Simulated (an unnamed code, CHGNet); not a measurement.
# Ladder of methods for the lattice parameter c of tetragonal perovskite PbTiO3

Reference value: 4.155 Å (measured, 0 K, extrapolated to 0 K; as tabulated in Zhang et al. (2017), arXiv:1702.04817).

Problem. Put these levels in order of the lattice parameter c that they give for tetragonal perovskite PbTiO3, smallest first: CHGNet-r²SCAN, HSE06 (unnamed code), LDA (unnamed code), PBE-D3(BJ) (unnamed code), r²SCAN+SOC (unnamed code).

Solution. LDA (4.055 Å), CHGNet-r²SCAN (4.252 Å), PBE-D3(BJ) (4.372 Å), r²SCAN+SOC (4.505 Å), HSE06 (4.684 Å)

Differences against the reference: CHGNet-r²SCAN +2.33 %, LDA -2.41 %, PBE-D3(BJ) +5.22 %, r²SCAN+SOC +8.42 %, HSE06 +12.7 %.

The measured value isn't corrected to a static lattice, so vibrations enter the comparison.  Density-functional levels without +SOC have no spin–orbit coupling. Cutoffs and k meshes differ between the levels. The unnamed code's density-functional and Hartree–Fock values are scalar-relativistic unless marked +SOC, with PAW data made under PBE.

Machine-learned potentials (CHGNet-r²SCAN) are trained on DFT data: a solid inside that data is no test of them.

Differences are worked out from the printed values.
